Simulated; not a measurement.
## Relaxation of the atoms of a (100) slab of Mg2Si (cut from a parent of space group no. 225; 12 atoms in the cell) at several settings

```xyz
12
Lattice="4.5088 0.0000 0.0000 -4.5088 4.5088 0.0000 0.0000 0.0000 27.0944" Properties=species:S:1:pos:R:3 pbc="T T T"
Mg     0.0000     2.2544     8.0000
Mg     2.2544     0.0000     8.0000
Mg     2.2544     0.0000    11.1698
Mg     0.0000     2.2544    11.1698
Mg     0.0000     2.2544    14.3396
Mg     2.2544     0.0000    14.3396
Mg     2.2544     0.0000    17.5094
Mg     0.0000     2.2544    17.5094
Si     0.0000     0.0000    12.7547
Si    -2.2544     2.2544     9.5849
Si     0.0000     0.0000    19.0944
Si    -2.2544     2.2544    15.9245
```

Base: LDA (PW92), PAW files made with PBE. Its settings: basis.ecutwfc = 420 eV; kpoints.mp_grid.grid = 5 5 1; hamiltonian.xc = lda; hamiltonian.pseudopotentials = {kind: paw} (the program's default PAW files); scf.occupations.method = cold; scf.occupations.width = 0.05 eV.

Each line gives the change from the base single point and the result:

- relax: default → atoms: pressure averaged over the cell with its vacuum -0.84 GPa; largest force (vector length) 0.007 eV/Å; relaxation steps 4; free energy against the base single point -9.4 meV/atom.
- atoms moved at random; relax: default → atoms; relax.f_tol: default → 0.1 eV/Å: pressure averaged over the cell with its vacuum -1.02 GPa; largest force (vector length) 0.101 eV/Å; relaxation steps 3; free energy against the base single point -8.8 meV/atom.
- atoms moved at random; relax: default → atoms; relax.f_tol: default → 0.005 eV/Å: pressure averaged over the cell with its vacuum -0.85 GPa; largest force (vector length) 0.002 eV/Å; relaxation steps 5; free energy against the base single point -9.4 meV/atom.

The starting cell comes from a database of computed structures (which also holds hypothetical and non-ambient phases and stackings), without a prior relaxation at this level. The slab is cut from that crystal, and its faces are unrelaxed in the base single point only. Its lattice was rescaled in the plane by a random factor within 2.5 % of one. Spin polarisation is off, though cut faces can carry moments; the slab shows no gap. The two faces of this cut differ, and no dipole correction was used.

Keys are those of the program.
